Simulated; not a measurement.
Cell and atoms of amorphous silicon (Si₁₄₄):

```
CELL_PARAMETERS angstrom
     14.29811     0.00000     0.00000
      0.00000    14.29811     0.00000
      0.00000     0.00000    14.29811
ATOMIC_POSITIONS crystal
  Si 0.75080 0.23246 0.71342
  Si 0.13374 0.43271 0.99757
  Si 0.44109 0.38916 0.07276
  Si 0.02274 0.28003 0.75279
  Si 0.09887 0.51852 0.51911
  Si 0.16535 0.87856 0.81643
  Si 0.06185 0.59809 0.79430
  Si 0.60564 0.00476 0.32949
  Si 0.09836 0.73635 0.88120
  Si 0.88528 0.66432 0.46623
  Si 0.72981 0.63969 0.51368
  Si 0.72434 0.12217 0.58214
  Si 0.46650 0.58754 0.45855
  Si 0.80175 0.43104 0.82452
  Si 0.23240 0.70180 0.97049
  Si 0.96799 0.88870 0.61936
  Si 0.98440 0.72936 0.58339
  Si 0.79382 0.08064 0.07323
  Si 0.45524 0.74459 0.05619
  Si 0.54750 0.34697 0.27024
  Si 0.25600 0.54374 0.01184
  Si 0.21580 0.16940 0.17145
  Si 0.03474 0.62323 0.27082
  Si 0.66172 0.73581 0.62657
  Si 0.44379 0.83197 0.80953
  Si 0.57528 0.46785 0.14640
  Si 0.15232 0.35361 0.68522
  Si 0.38658 0.72774 0.42205
  Si 0.47139 0.54790 0.70719
  Si 0.51971 0.11310 0.77561
  Si 0.72145 0.12987 0.93029
  Si 0.28523 0.67066 0.53863
  Si 0.04766 0.39005 0.13070
  Si 0.41543 0.05548 0.66313
  Si 0.94790 0.36337 0.62940
  Si 0.47534 0.08082 0.25937
  Si 0.08908 0.35895 0.53331
  Si 0.76898 0.99254 0.29821
  Si 0.66188 0.34779 0.78821
  Si 0.95385 0.52628 0.16173
  Si 0.75715 0.37383 0.47882
  Si 0.22885 0.55603 0.43191
  Si 0.73584 0.70345 0.24808
  Si 0.15259 0.51851 0.67982
  Si 0.51226 0.66825 0.60286
  Si 0.09206 0.04885 0.31851
  Si 0.72763 0.98564 0.67933
  Si 0.40254 0.92046 0.57548
  Si 0.16583 0.06388 0.60418
  Si 0.14960 0.76744 0.57452
  Si 0.00903 0.48775 0.90584
  Si 0.67762 0.88548 0.55813
  Si 0.29699 0.08657 0.86294
  Si 0.46515 0.60791 0.17129
  Si 0.54533 0.94209 0.48253
  Si 0.07736 0.93258 0.04193
  Si 0.21235 0.83728 0.07418
  Si 0.99613 0.16628 0.25114
  Si 0.42846 0.95059 0.16664
  Si 0.84496 0.17697 0.83609
  Si 0.34477 0.32673 0.85040
  Si 0.93059 0.96761 0.48098
  Si 0.92741 0.64853 0.71644
  Si 0.30815 0.57400 0.67207
  Si 0.80327 0.93096 0.14444
  Si 0.94711 0.84823 0.10412
  Si 0.79118 0.33109 0.12657
  Si 0.88718 0.39934 0.38082
  Si 0.53405 0.31734 0.56052
  Si 0.92610 0.33289 0.87994
  Si 0.49433 0.24083 0.02771
  Si 0.82738 0.44765 0.23660
  Si 0.83081 0.26132 0.57379
  Si 0.20119 0.61970 0.28000
  Si 0.85652 0.49913 0.68256
  Si 0.64509 0.02005 0.82376
  Si 0.31606 0.39146 0.18575
  Si 0.91061 0.23124 0.37463
  Si 0.24740 0.04382 0.26922
  Si 0.85317 0.76476 0.81909
  Si 0.20615 0.29541 0.93675
  Si 0.38521 0.46491 0.93813
  Si 0.72073 0.49263 0.58554
  Si 0.26314 0.76657 0.32331
  Si 0.68254 0.81724 0.14141
  Si 0.15406 0.27406 0.40755
  Si 0.79190 0.89527 0.43052
  Si 0.72098 0.18949 0.17538
  Si 0.94548 0.74100 0.96590
  Si 0.58525 0.43298 0.66630
  Si 0.60781 0.76928 0.00231
  Si 0.06951 0.99932 0.88578
  Si 0.36136 0.88824 0.02867
  Si 0.38978 0.70893 0.90789
  Si 0.11367 0.27951 0.24358
  Si 0.64848 0.14598 0.42998
  Si 0.94464 0.13635 0.51624
  Si 0.35937 0.08876 0.38722
  Si 0.94930 0.14415 0.09363
  Si 0.27690 0.98035 0.49041
  Si 0.48286 0.57875 0.86764
  Si 0.61959 0.30924 0.41822
  Si 0.29789 0.27307 0.07492
  Si 0.40556 0.78215 0.65670
  Si 0.48900 0.09457 0.51232
  Si 0.54933 0.58563 0.31929
  Si 0.77493 0.15379 0.32587
  Si 0.93303 0.30044 0.04687
  Si 0.31763 0.24533 0.41887
  Si 0.63360 0.27880 0.93895
  Si 0.39293 0.35999 0.32572
  Si 0.30083 0.29507 0.69622
  Si 0.10123 0.12801 0.46197
  Si 0.18048 0.85441 0.43466
  Si 0.36091 0.46150 0.45444
  Si 0.75989 0.52817 0.95199
  Si 0.30619 0.55241 0.16809
  Si 0.25844 0.72798 0.71670
  Si 0.64237 0.70426 0.38353
  Si 0.59922 0.86350 0.86372
  Si 0.03927 0.90494 0.36689
  Si 0.37118 0.32712 0.55178
  Si 0.52139 0.81476 0.38345
  Si 0.97738 0.54200 0.41071
  Si 0.32266 0.92525 0.86850
  Si 0.69032 0.74299 0.79167
  Si 0.69336 0.54429 0.24210
  Si 0.91221 0.57984 0.00685
  Si 0.12666 0.91120 0.65864
  Si 0.55424 0.20434 0.17973
  Si 0.86416 0.91480 0.74071
  Si 0.28222 0.88893 0.21607
  Si 0.68333 0.40620 0.03279
  Si 0.93936 0.04682 0.79869
  Si 0.85139 0.76507 0.34361
  Si 0.42468 0.18485 0.89024
  Si 0.57741 0.17688 0.63644
  Si 0.63891 0.63402 0.90677
  Si 0.55596 0.87242 0.23161
  Si 0.15746 0.13469 0.92941
  Si 0.01687 0.12912 0.67620
  Si 0.98771 0.78736 0.25826
  Si 0.10630 0.08975 0.07699
  Si 0.27970 0.13179 0.70334
```

All values below come from PBE, scalar-relativistic without spin-orbit coupling (plane waves to 420 eV, PAW). Neutral PBE cell: geometry relaxed at the zone centre alone; pressure and energy then taken on a 2×2×2 Γ-centred mesh; Fermi-Dirac width 0.05 eV; no spin polarisation.

Preparation: random packing, an ab initio melt and quench, and a relaxation. The hot cell started wider than the set density and was brought back towards it in steps. It is a model cell: composition and starting density were chosen by hand, and all elements were melted together. No dispersion term was used. The simulated quench is rapid and tends to freeze in more defects than a deposited or slowly cooled glass has. A cell of this size samples the disorder only roughly. The volume was free in the relaxation, at fixed shape. Cycles of charging lowered its energy after that relaxation.

Task: Give the pressure, the energy against reference phases and the spacing of the highest filled and lowest empty levels.

Result: 
```json
{
  "Pressure on a 2×2×2 Γ-centred mesh": "0.25 GPa",
  "Largest force and stress component on that mesh (the relaxation ran on the zone centre alone)": "0.23 eV/Å and 1.0 GPa",
  "Energy relative to silicon (lowest mix at this level among the phases computed, not always the ambient ones)": "0.241 eV/atom",
  "Gap on a 2×2×2 Γ-centred mesh (PBE)": "within the smearing (under twice its width)"
}
```

Task: At PBE and the zone centre, how localised are the states just below and above the Fermi level (participation number: the atoms over which a state spreads)?

Result: The highest filled state is spread over 56.9 atoms' worth, largest on Si100, with weights by element (charge in smoothed Voronoi cells) Si 1.00. The lowest empty state is spread over 70.7 atoms' worth, largest on Si60, with weights by element (charge in smoothed Voronoi cells) Si 1.00.

The levels at the Fermi energy are partly filled. A closed spacing in one fast-quenched cell at PBE doesn't show the material to be a metal.

Bonds are counted up to Si-Si 2.72 Å.

Ahead of the cycles of charging, a PBE run started with 1 μB on atoms that lack a bond or may hold spare charge lost its moments; other starts weren't tried.
